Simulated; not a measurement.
Starting geometry of a relaxation of a model of amorphous Ti₂₀O₄₁Sr, as a machine-learned potential (CHGNet) left it. It is a model cell: composition and starting density were chosen by hand, and all elements were melted together.

```xyz
62
Lattice="9.1657 0.0000 0.0000 0.0000 9.1657 0.0000 0.0000 0.0000 9.1657" Properties=species:S:1:pos:R:3 pbc="T T T"
Ti     7.5894     3.9811     1.1742
Ti     4.8308     0.1590     7.3091
Ti     2.4144     7.9995     4.7678
Ti     8.2806     8.7903     6.7533
Ti     8.6457     7.4919     3.9588
Ti     1.6422     1.4334     6.2664
Ti     8.6242     5.9113     8.4260
Ti     5.8113     4.0174     5.7367
Ti     7.5597     2.4948     7.8129
Ti     2.3784     3.7745     2.3741
Ti     1.0502     1.1223     3.0707
Ti     2.5976     7.0905     7.7215
Ti     3.7434     3.3077     7.8659
Ti     5.2175     5.9722     9.0173
Ti     5.7301     7.3546     4.3572
Ti     4.5442     1.2539     4.2014
Ti     2.9948     7.2557     1.8686
Ti     2.1452     4.7644     5.8847
Ti     3.9010     1.3692     1.3944
Ti     8.7774     3.8685     4.4151
O      8.6057     7.8939     8.2421
O      8.8117     0.1095     2.7633
O      0.9295     2.6598     2.0333
O      4.9551     8.9662     5.3519
O      1.4493     7.4188     3.3119
O      7.7215     3.6294     5.9268
O      5.9370     4.6456     1.0146
O      5.2852     0.7693     2.6218
O      8.4566     3.9649     8.4232
O      3.8696     4.1180     5.9630
O      0.4663     8.5028     5.3417
O      2.5138     0.3168     1.8840
O      7.3590     2.1532     0.4401
O      1.8533     3.1915     7.0220
O      8.6353     5.6538     1.0345
O      6.6908     0.6301     7.3018
O      6.7786     6.0743     8.0295
O      7.7467     3.6096     2.9870
O      2.3160     8.7775     6.8862
O      2.5875     0.7828     4.5307
O      2.1025     7.4344     0.2412
O      7.3001     7.8755     5.4178
O      1.6497     4.2937     4.1616
O      3.9339     7.6124     3.5863
O      3.2436     2.9249     0.4665
O      1.0952     5.8146     7.3052
O      8.7680     5.7527     4.4268
O      2.8621     6.5024     5.7386
O      3.6648     2.6792     2.9979
O      6.9395     7.4304     3.0030
O      0.5440     2.0768     4.7153
O      3.6698     5.2255     8.2607
O      5.7077     3.3098     7.5706
O      5.7497     5.6260     4.8438
O      3.6774     1.6201     6.8621
O      4.7637     7.2228     1.1154
O      2.8596     5.4418     1.9281
O      4.7643     0.6778     9.1278
O      4.5051     7.5456     7.6898
O      9.1178     1.3276     7.2049
O      5.6764     2.5029     4.7814
Sr     6.9860     8.9017     1.0495
```

Level of theory: PBE, scalar-relativistic without spin-orbit coupling (plane waves to 420 eV, PAW). Sampling: the zone centre alone; Fermi-Dirac width 0.02 eV; no spin polarisation. The cell may change its shape at fixed volume.

Cut-offs for bonds: Ti-Ti 3.12 Å, Ti-O 2.34 Å, Ti-Sr 3.65 Å, O-O 1.58 Å, O-Sr 3.13 Å, Sr-Sr 4.18 Å. Two cations that share two anions don't count as bonded, nor two that share one unless they lie closer than Ti-Ti 3.04 Å, Ti-Sr 3.55 Å, Sr-Sr 4.07 Å.

Q: What does the relaxation do?

A: The energy falls by 10 meV/atom in 14 steps, and the largest force component goes from 0.66 to 0.027 eV/Å. Self-consistency was reached. Stress components of up to 1.7 GPa stay. Mean coordination at one set of cut-offs (metal atoms count anions alone where O, N, F or Cl are present): Ti 5.35 to 5.25, O 2.80 to 2.73, Sr 8.00 to 7.00.

Q: How do the atoms move (Å, apart from the cell's own change and a common shift)?

A: 
| atom | dx | dy | dz |
|---|---|---|---|
| O23 | 0.04 | 0.11 | 0.25 |
| O35 | -0.21 | 0.05 | -0.08 |
| O47 | 0.08 | 0.02 | -0.18 |
| O26 | 0.06 | 0.14 | -0.11 |
| Ti20 | 0.07 | 0.03 | -0.16 |
| O37 | -0.07 | -0.09 | -0.13 |
| O61 | 0.14 | -0.08 | -0.03 |
| O27 | -0.13 | -0.06 | -0.06 |
| O55 | -0.08 | -0.03 | 0.12 |
| O25 | 0.10 | 0.10 | 0.03 |
| O43 | 0.12 | 0.02 | 0.08 |
| O21 | -0.11 | -0.06 | -0.05 |
| Ti7 | -0.11 | -0.04 | -0.07 |
| Ti3 | 0.10 | 0.02 | 0.07 |
| Sr62 | 0.11 | -0.04 | 0.05 |
| O29 | -0.12 | -0.02 | -0.03 |
| O30 | 0.04 | -0.11 | -0.04 |
| O38 | -0.06 | 0.10 | -0.04 |
| O42 | -0.01 | -0.11 | 0.06 |
| O33 | -0.12 | -0.01 | 0.01 |
| Ti10 | 0.11 | 0.02 | 0.02 |
| Ti9 | -0.07 | -0.07 | 0.06 |
| Ti6 | -0.04 | 0.10 | 0.04 |
| Ti1 | -0.10 | 0.04 | -0.03 |
| Ti11 | 0.03 | 0.00 | 0.10 |
| Ti8 | 0.08 | -0.03 | -0.07 |
| Ti14 | -0.07 | -0.05 | -0.06 |
| O36 | -0.05 | 0.03 | -0.09 |
| O58 | 0.06 | -0.08 | 0.00 |
| O51 | -0.02 | 0.04 | 0.09 |
| Ti18 | 0.09 | 0.03 | 0.03 |
| O52 | -0.09 | -0.03 | -0.04 |
| O32 | 0.05 | 0.08 | 0.03 |
| O60 | -0.02 | -0.03 | 0.08 |
| O34 | -0.08 | 0.05 | 0.00 |
| O41 | 0.02 | 0.07 | 0.06 |
| O50 | 0.08 | -0.02 | 0.04 |
| Ti12 | -0.08 | 0.03 | 0.02 |
| Ti2 | -0.07 | -0.05 | -0.01 |
| O49 | 0.08 | 0.00 | 0.03 |
| O39 | -0.05 | -0.05 | -0.04 |
| Ti19 | 0.08 | 0.00 | 0.01 |
| Ti16 | 0.07 | 0.04 | 0.01 |
| O22 | 0.04 | 0.05 | 0.05 |
| O48 | 0.07 | -0.01 | 0.00 |
| O56 | 0.04 | -0.02 | -0.05 |
| O44 | 0.07 | -0.02 | -0.01 |
| O40 | 0.03 | 0.04 | 0.05 |
| Ti15 | 0.03 | -0.05 | 0.03 |
| Ti5 | 0.05 | 0.02 | 0.01 |
| O45 | 0.01 | 0.00 | 0.06 |
| Ti4 | -0.04 | -0.02 | -0.03 |
| O59 | -0.05 | -0.02 | -0.01 |
| O31 | -0.01 | 0.05 | -0.03 |
| O28 | 0.02 | -0.05 | -0.01 |
| O53 | -0.03 | -0.01 | -0.04 |
| O54 | 0.00 | -0.05 | -0.02 |
| O57 | -0.03 | 0.03 | -0.02 |
| O46 | -0.02 | 0.02 | 0.02 |
| Ti17 | 0.02 | -0.01 | 0.03 |
| Ti13 | -0.02 | -0.01 | 0.01 |
| O24 | -0.02 | 0.00 | -0.01 |
